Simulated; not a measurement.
Functionals compared on H on the unreconstructed (0001) surface of Ti2AlC (top plane Al), one in a 2x2 cell, started at the site 'bridge Al-Al (span 3.1 Å)', in the program (plane waves, PAW). The structure was relaxed with PBE; the other rows are single points on it, each with its references at the same level. Adsorption energies are against the clean slab and half an H2 molecule; positive means less stable than these. Cutoff 420 eV (500 eV for r2SCAN).

Set-up: 37 atoms, 13.7 Å thick at the start under the adsorbate; mesh 5x5x1; 0.1 eV smearing; dipole correction on; 16 atoms held, the rest relaxed; start symmetry kept, larger cells not searched; no spin, no spin-orbit, no U, no dispersion correction.

```json
[
 {"functional": "PBE", "adsorption energy (eV)": "0.27", "work function of the top face (eV)": "4.24", "change of the work function (eV)": "0.06", "rough cost of the single point": "–"},
 {"functional": "RPBE", "adsorption energy (eV)": "0.36", "work function of the top face (eV)": "4.16", "change of the work function (eV)": "0.06", "rough cost of the single point": "about 110 core-seconds (a rough figure)"},
 {"functional": "r2SCAN", "adsorption energy (eV)": "0.26", "work function of the top face (eV)": "4.28", "change of the work function (eV)": "0.08", "rough cost of the single point": "around 4 core-minutes (rough)"}
]
```

The program is an electronic-structure code.
